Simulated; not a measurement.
# Fault energy of cubic Pb on sliding a {111} slip plane along <112>

Cell of 9 layers at fixed height, atoms free along the normal alone. Materials are held in the type named, stable or not.

Calculation: PBE (plane waves to 420 eV, PAW). Scalar-relativistic, without spin–orbit coupling; with elements this heavy it can move edges by tenths of an eV.

| slide (a/6<112>) | γ (mJ/m²) |
|---|---|
| 0.2 | 20 |
| 0.4 | 45 |
| 0.5 | 55 |
| 0.6 | 60 |
| 0.8 | 60 |
| 1.25 | 75 |
| 1.5 | 140 |
| 1.75 | 190 |
